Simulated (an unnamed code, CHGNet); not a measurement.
For BeSO4 (I-4, No. 82), the machine-learned potential CHGNet-r²SCAN (trained on r²SCAN data) gives:

lattice constant a: 4.457 Å
lattice parameter c: 6.819 Å

Task: What does r²SCAN-D4 (plane waves, PAW; the unnamed code) give for the same quantities?

Result: 
- lattice constant a: 4.440 Å (decreases by 0.4 %)
- lattice parameter c: 6.906 Å (goes up by 1.3 %)

Changes are worked out from the printed values.

Unless a cell is named, each level is at its own relaxed cell (CHGNet-r²SCAN 11.29, r²SCAN-D4 11.34 Å³/atom).

The unnamed code's density-functional and Hartree–Fock values are scalar-relativistic unless marked +SOC, with PAW data made under PBE.
